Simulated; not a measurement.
Start of a relaxation of wurtzite AlN, (0001) cell, strained to GaN +2.0% (held in plane at the lattice of GaN strained by +2 %):

```
CELL_PARAMETERS angstrom
      3.28251     0.00000     0.00000
     -1.64125     2.84273     0.00000
      0.00000     0.00000     4.85008
ATOMIC_POSITIONS crystal
  Al 0.33333 0.66667 0.00000
  N  0.33333 0.66667 0.37600
  Al 0.66667 0.33333 0.50000
  N  0.66667 0.33333 0.87600
```

Computed with PBE (plane waves to 420 eV, PAW). No spin–orbit coupling. Its k-point mesh 12×12×7, Fermi–Dirac width 0.01 eV.

Held fixed: cell quantities a, b, angles; free forces relaxed under 0.01 eV/Å.

Q: What does it relax into, and how much energy is released?

A: The energy falls by 0.119 eV, and the end has space group P6_3mc, which the start had and the run cannot lower.

```
CELL_PARAMETERS angstrom
      3.28251     0.00000     0.00000
     -1.64125     2.84273     0.00000
      0.00000     0.00000     4.85907
ATOMIC_POSITIONS crystal
  Al 0.33333 0.66667 0.99011
  N  0.33333 0.66667 0.38589
  Al 0.66667 0.33333 0.49011
  N  0.66667 0.33333 0.88589
```
